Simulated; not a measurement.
Base system: C in the diamond structure (space group Fd-3m, No. 227; a = 3.5538 Å).

The other end (x = 1) is Si in the diamond structure (space group Fd-3m, No. 227): 20.05 Å³/atom, gap 0.47 eV.

All numbers come from PBEsol, no spin-orbit coupling.

The change: Si replaces 33.3 % of the C, ordered in a cell of 6 atoms (starting symmetry P-3m1) and fully relaxed.

Tabulated Pauling electronegativity and covalent radius: C 2.55, 0.76 Å; Si 1.90, 1.11 Å.

Starting cell:

```
CELL_PARAMETERS angstrom
     -2.18453     0.00000    -2.18453
      2.18453    -2.18453     0.00000
     -4.36906    -4.36906     4.36906
ATOMIC_POSITIONS crystal
  Si 0.66667 0.33333 0.83333
  C  0.00000 0.00000 0.50000
  C  0.33333 0.66667 0.16667
  C  0.00000 0.00000 0.75000
  Si 0.33333 0.66667 0.41667
  C  0.66667 0.33333 0.08333
```

Q: Estimate the effect on the mixing energy and gap character.

A: The mixing energy is +0.367 eV/atom; the gap character (in this cell's own zone, which can be folded) comes out as indirect, Γ → M.

These are small ordered cells, not random alloys; other orderings at the same x differ. Stability against distortions was not tested. Labels are those of the standard path for the cell's own space group.
